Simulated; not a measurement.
free sheet of monolayer 1H MoTe2: Te40Mo20, 3 atomic planes, area 219 Å², cell height 16.6 Å with vacuum; both faces free, started from the relaxed sheet, in-plane cell fixed at 1.000 times the relaxed lattice. Computed with PBE, large-core Te (plane waves, PAW). Mean temperature 535 K, 12.0 ps sampled after 4.6 ps of Langevin dynamics; k-points: Γ only; no spin polarisation or spin-orbit coupling.

| plane (from the bottom) | atoms | start height (Å) | mean height (Å) | spread of site heights (Å) | rms motion, normal (Å) | rms motion, in plane (Å) | in-plane shift from the start (Å) | coordination |
|---|---|---|---|---|---|---|---|---|
| 1 | Te20 | -1.81 | -1.82 | 0.00 | 0.11 | 0.10 | 0.00 | 3.0 |
| 2 | Mo20 | 0.00 | 0.00 | 0.00 | 0.10 | 0.09 | 0.00 | 6.0 |
| 3 | Te20 | 1.81 | 1.82 | 0.00 | 0.11 | 0.10 | 0.00 | 3.0 |

```yaml
outer_plane_spacing: 1.82 Å against 1.81 Å at the start (+1 %)
normal_motion_of_the_outer_planes_over_that_of_the_middle: 1.1
in-plane diffusion: none seen within 12.0 ps
coordination_in_the_top_plane: 3-fold 100 %
mean vibrational (phonon) frequency: 4.5 THz
```

A denser in-plane k-mesh moves the forces of one frame by 0.02 eV/Å rms. Bonds are counted up to Mo-Te 3.15 Å; heights count from the centre of mass.
